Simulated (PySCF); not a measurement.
PySCF 2.14.0, PBE0/def2-svp, df: Y(OH)2(MeCp) (C[c-]1cccc1.[OH][Y+][OH]), 18 atoms. The geometry is a generated start, not checked to be a minimum at this level.

task: energy
method: pbe0
basis: def2-svp
two-electron scheme: density fitting
mol.max_memory: 3000 MB
mf.max_cycle: 100
mf.conv_tol: 1e-09 (default)
mf.grids.level: 3 (default)
effective core potentials: those of the basis set, past Kr
basis functions: 188
grid points: 223024

```xyz
18

Y     -1.4192     0.1510     0.3766
O     -2.1303    -1.1522     1.6256
H     -2.7411    -0.9712     2.3517
O     -1.7891     1.8853     1.1513
H     -2.4365     2.0737     1.8407
C      2.1890     0.1837     0.7929
C      1.0510    -0.0506    -0.1674
C      0.4985     0.9083    -1.0574
C     -0.4455     0.2525    -1.8970
C     -0.4601    -1.1266    -1.5364
C      0.4636    -1.3080    -0.4736
H      2.7977    -0.7155     0.8713
H      1.8377     0.4448     1.7941
H      2.8153     0.9977     0.4320
H      0.8309     1.9329    -1.1619
H     -0.8898     0.6764    -2.7909
H     -0.9368    -1.9221    -2.0962
H      0.7648    -2.2601    -0.0554
```

Charge 0 and multiplicity 1 are set for this test and not shown to be the ground state.

With the defaults (mf.DIIS = CDIIS, mf.diis = true, mf.damp = 0, mf.diis_start_cycle = 1, mf.diis_damp = 0, mf.level_shift = 0, mf.diis_space = 8, mf.init_guess = minao) it converges in 16 Fock builds. One run each on 2 threads, 1 BLAS thread, with these changes:
- mf.diis = false, mf.damp = 0.7, mf.diis_start_cycle = 999
- mf.diis = false
- mf.DIIS = EDIIS
- mf.init_guess = mod_huckel
- mf.level_shift = 1 Hartree
- mf.damp = 0.7, mf.diis_start_cycle = 8
- mf.diis_damp = 0.3
- mf.diis_space = 5
- mf.diis_space = 20

Question: Name the settings that don't reach the solution of the defaults.

Answer: No convergence: mf.DIIS = EDIIS; mf.diis = false (the run ends without SCF convergence in 100 cycles). The rest reach the solution of the defaults.

| setting | Fock builds | end |
|---|---|---|
| mf.diis_damp = 0.3 | 14 | same solution |
| the defaults | 16 | same solution |
| mf.diis_space = 20 | 16 | same solution |
| mf.diis_space = 5 | 16 | same solution |
| mf.damp = 0.7, mf.diis_start_cycle = 8 | 16 | same solution |
| mf.init_guess = mod_huckel | 18 | same solution |
| mf.diis = false, mf.damp = 0.7, mf.diis_start_cycle = 999 | 30 | same solution |
| mf.level_shift = 1 Hartree | 44 | same solution |
| mf.DIIS = EDIIS | 101 | no convergence |
| mf.diis = false | 101 | no convergence |
